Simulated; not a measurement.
Related cells compared by their Bader charge of Cu.

Cell A: a slab of AlN (zinc blende, F-43m) cut along (111), 44 atoms, hexagonal cell of 9.34 Å (75.6 Å²), symmetry P1 within 0.02 Å, 6.3 Å thick under 15 Å of vacuum, in-plane vectors held at the crystal's; planes from bottom to top: H7 | Al9N9 × 2 | Cu, its two faces unlike (dipole correction applied); added, foreign or displaced atoms, above the top plane and below the bottom plane and within the planes: two times NH bound through N to 3 Al at 1.90–1.93 Å; NH bound through N to 3 Al at 1.91–1.96 Å; AlN bound through N to 3 Al at 1.84–1.88 Å; NH bound through N to 3 Al at 1.90–1.96 Å; NH bound through N to 3 Al at 1.91–1.95 Å; NH bound through N to 3 Al at 1.89–1.95 Å and others; spin state with PBE: run without spin, k-point mesh 3×3×1.
```
CELL_PARAMETERS angstrom
      9.34049     0.00000     0.00000
     -4.67025     8.08911     0.00000
      0.00000     0.00000    21.40423
ATOMIC_POSITIONS crystal
  N  0.00319 0.99673 0.42097
  Al 0.11089 0.21866 0.45331
  N  0.11242 0.22165 0.54064
  Al 0.97898 0.99869 0.57267
  N  0.99673 0.32653 0.42155
  Al 0.10973 0.55520 0.44408
  N  0.11438 0.56203 0.52993
  Al 0.00548 0.34537 0.57161
  N  0.00176 0.66998 0.41529
  Al 0.10098 0.87877 0.45927
  N  0.09543 0.87983 0.55172
  Al 0.98310 0.64284 0.56942
  N  0.32855 0.99255 0.45278
  Al 0.45287 0.22439 0.45474
  N  0.44881 0.23299 0.54842
  Al 0.33241 0.99946 0.54761
  N  0.32880 0.32229 0.41900
  Al 0.44381 0.55149 0.43788
  N  0.44600 0.55863 0.52317
  Al 0.34125 0.35772 0.57278
  N  0.33366 0.66972 0.41487
  Al 0.44440 0.88088 0.45865
  N  0.45051 0.87906 0.55126
  Al 0.32609 0.64169 0.56847
  N  0.65982 0.99633 0.42117
  Al 0.76874 0.22302 0.45154
  N  0.77702 0.22114 0.54073
  Al 0.68629 0.99930 0.57139
  N  0.65890 0.32220 0.41962
  Al 0.77060 0.54186 0.43773
  N  0.78267 0.56332 0.52409
  Al 0.68324 0.35739 0.57000
  N  0.66554 0.66374 0.40616
  Al 0.77418 0.88284 0.44084
  N  0.77427 0.88217 0.52698
  Al 0.66391 0.66035 0.55626
  H  0.02726 0.00045 0.37391
  H  0.98796 0.31465 0.37368
  H  0.02024 0.69578 0.36834
  H  0.32611 0.29868 0.37196
  H  0.34139 0.69814 0.36814
  H  0.63985 0.00569 0.37444
  H  0.66760 0.66415 0.35806
  Cu 0.58974 0.51274 0.65280
```

Cell B: a sheet of composition Al18CuH7N18 laid out as a (111) plane of AlN (zinc blende, F-43m), 44 atoms, hexagonal cell of 9.34 Å (75.6 Å²), symmetry P1 within 0.02 Å, 6.2 Å thick under 15 Å of vacuum, in-plane vectors held at the crystal's; planes from bottom to top: H7 | Al9N9 | Al2N9 | Al7 | Cu, its two faces unlike (dipole correction applied); added, foreign or displaced atoms, above the top plane and below the bottom plane and within the planes: two times NH bound through N to 3 Al at 1.91–1.92 Å; two times NH bound through N to 3 Al at 1.91 Å; N bound to 4 Al at 1.83–2.11 Å; two times NH bound through N to 3 Al at 1.91–1.93 Å; NH bound through N to 3 Al at 1.90–1.92 Å; N bound to 4 Al at 1.83–2.13 Å and others; a model cell; spin state with PBE: net moment 0.2 μB a cell, k-point mesh 3×3×1.
```yaml
crystal:
  lattice:
    - [9.34049, 0.00000, 0.00000]
    - [-4.67025, 8.08911, 0.00000]
    - [0.00000, 0.00000, 21.53069]
  atoms:
    - { symbol: N, position: [0.00021, 0.99742, 0.41436] }
    - { symbol: Al, position: [0.11283, 0.22118, 0.44295] }
    - { symbol: N, position: [0.11477, 0.21984, 0.52853] }
    - { symbol: Al, position: [0.98597, 0.00558, 0.56690] }
    - { symbol: N, position: [0.99912, 0.33311, 0.41649] }
    - { symbol: Al, position: [0.11135, 0.55767, 0.44505] }
    - { symbol: N, position: [0.11249, 0.55957, 0.53105] }
    - { symbol: Al, position: [0.01937, 0.33758, 0.56938] }
    - { symbol: N, position: [0.99758, 0.66893, 0.41859] }
    - { symbol: Al, position: [0.10434, 0.88701, 0.45275] }
    - { symbol: N, position: [0.09934, 0.88711, 0.54313] }
    - { symbol: Al, position: [0.00066, 0.66217, 0.57038] }
    - { symbol: N, position: [0.32960, 0.99632, 0.44364] }
    - { symbol: Al, position: [0.44149, 0.22300, 0.44992] }
    - { symbol: N, position: [0.44005, 0.22833, 0.54334] }
    - { symbol: Al, position: [0.33179, 0.99892, 0.54149] }
    - { symbol: N, position: [0.33261, 0.32714, 0.41024] }
    - { symbol: Al, position: [0.44353, 0.55372, 0.43501] }
    - { symbol: N, position: [0.44307, 0.55381, 0.51904] }
    - { symbol: Al, position: [0.33263, 0.34961, 0.56645] }
    - { symbol: N, position: [0.33280, 0.67170, 0.41280] }
    - { symbol: Al, position: [0.44656, 0.88685, 0.45193] }
    - { symbol: N, position: [0.45443, 0.88776, 0.54190] }
    - { symbol: Al, position: [0.33515, 0.65467, 0.56610] }
    - { symbol: N, position: [0.66547, 0.00143, 0.41816] }
    - { symbol: Al, position: [0.78074, 0.22114, 0.45136] }
    - { symbol: N, position: [0.78813, 0.22118, 0.54109] }
    - { symbol: Al, position: [0.68476, 0.99340, 0.57083] }
    - { symbol: N, position: [0.66701, 0.33282, 0.44129] }
    - { symbol: Al, position: [0.77634, 0.55861, 0.44914] }
    - { symbol: N, position: [0.78132, 0.56662, 0.53858] }
    - { symbol: Al, position: [0.66971, 0.33635, 0.54035] }
    - { symbol: N, position: [0.66910, 0.66465, 0.40885] }
    - { symbol: Al, position: [0.77552, 0.88470, 0.44106] }
    - { symbol: N, position: [0.77504, 0.87965, 0.52627] }
    - { symbol: Al, position: [0.64990, 0.66268, 0.56498] }
    - { symbol: H, position: [0.01087, 0.99117, 0.36696] }
    - { symbol: H, position: [0.98822, 0.32929, 0.36883] }
    - { symbol: H, position: [0.99612, 0.67865, 0.37097] }
    - { symbol: H, position: [0.33292, 0.30885, 0.36315] }
    - { symbol: H, position: [0.33133, 0.69130, 0.36581] }
    - { symbol: H, position: [0.65645, 0.00990, 0.37079] }
    - { symbol: H, position: [0.68365, 0.66092, 0.36160] }
    - { symbol: Cu, position: [0.44010, 0.55994, 0.64894] }
```

Computed with an electronic-structure code (plane waves, PAW), the program's default PAW set, cutoff 420 eV. The structures are at rest with PBE, within the held lattices. Neutral cells; Fermi-Dirac smearing of at most 0.05 eV in the solids, energies taken to zero width. Larger cells are relaxed from a start prepared with the learned potential CHGNet, on a coarser mesh till forces fall under 0.03 eV/Å, which some starts already meet. The structures are the rest points that the relaxations reached, not proven lowest. The d electrons get no Hubbard U. No search over spin orders was made beyond those shown. Values are for these cell sizes. A dispersion term ran beside these levels; it doesn't touch the electrons. Electrons of density maxima off the nuclei are shared among the atoms. Mean over the atoms, with the range where they differ; positive means electrons lost.

Q: Predict the Bader charge of Cu (e) of each cell with PBE.

A: 
| system | PBE |
|---|---|
| A | -0.80 |
| B | -1.13 |

With PBE the value of A exceeds that of B by 0.33 e.

The program is an electronic-structure code.
